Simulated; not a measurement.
C (R-3m, No. 166, 2 atoms in the cell; start mp-169; another form than the element's usual one) was calculated with r²SCAN (PAW).

Settings: plane-wave cutoff 560 eV, 16×16×10 k mesh (along the axes of the cell as run), Fermi–Dirac smearing 0.01 eV, scalar-relativistic PAW data made under PBE.

Computed at the level's own relaxed cell.

```
C
1.0
    2.12670    -1.22787    -0.01202
    2.12670     1.22787    -0.01202
   -1.39847     0.00000     3.54935
C
2
Direct
  0.83334   0.83334   0.00001
  0.16666   0.16666   0.99999
```

Task: List the 5 lowest band energies at Γ above −25 eV (eV, relative to the highest filled level found on the k mesh and the standard symmetry lines), grouping those that round alike.

Result: At Γ: -20.88, -7.26, -3.17 (×2), 4.03.

Note: this is rhombohedral graphite, a semimetal whose bands touch near K. The sampled points miss the touching and leave a false gap of 0.17 eV, so the zero lies slightly too low and all levels share that shift.

The cell comes from a level without a dispersion term, which matters for the spacing of layers, chains or molecules.

A start named mp-… is a Materials Project structure, which need not be a measured phase.
